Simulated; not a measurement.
Al on a Pd site (inside the slab, second of four atomic planes from the bottom) in a 3x3 cell of the 1x1 (111) surface of fcc Pd

Computed with PBE (plane waves to 420 eV, PAW).

Slab: 36 atoms, 6.8 Å thick at the start (thin: gaps and levels are the slab's own); k 4x4x1, smearing 0.1 eV, dipole-corrected; the 9 atoms of the bottom plane held, the rest relaxed; symmetry of the start imposed; no spin, no spin-orbit, no U.

- formation energy against fcc Al, fcc Pd: -3.03 eV
- work function of the top face: 5.24 eV
- change of the work function: 0.004 eV
- change of the step from the bottom to the top vacuum level, against the clean slab: 0.054 eV
- energy released by relaxation: 0.096 eV
- largest move of an atom: 0.10 Å (the Al atom itself)
